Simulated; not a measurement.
# HgSe, response to strain

Base system: HgSe in the zinc blende structure (space group F-43m, No. 216; a = 6.2600 Å). Axes: x, y, z lie along the cube axes.

Strains are applied to the cell and any free atomic positions relax.

Calculations: PBE (PAW, spin-orbit coupling left out).

Notes on the quantities. energy relative to the base: free energy F.

```
case                         energy relative to the base  shortest interatomic distance
---------------------------  ---------------------------  -----------------------------
base                                          0 meV/atom                        2.711 Å
tensor shear ε_xy = +0.57 %                +0.3 meV/atom                        2.709 Å
tensor shear ε_xy = +0.86 %                   (withheld)                        2.709 Å
tensor shear ε_xy = +1.43 %                +1.7 meV/atom                        2.708 Å
tensor shear ε_xy = +0.29 %                +0.1 meV/atom                        2.709 Å
tensor shear ε_xy = +2.00 %                +3.3 meV/atom                        2.707 Å
tensor shear ε_xy = +1.14 %                +1.1 meV/atom                        2.708 Å
tensor shear ε_xy = +1.71 %                   (withheld)                        2.707 Å
```

**Question.** Complete the table.

**Answer.** 
- tensor shear ε_xy = +0.86 %, energy relative to the base: +0.6 meV/atom
- tensor shear ε_xy = +1.71 %, energy relative to the base: +2.4 meV/atom

Stability against distortions was not tested. The final runs are not spin-polarised.
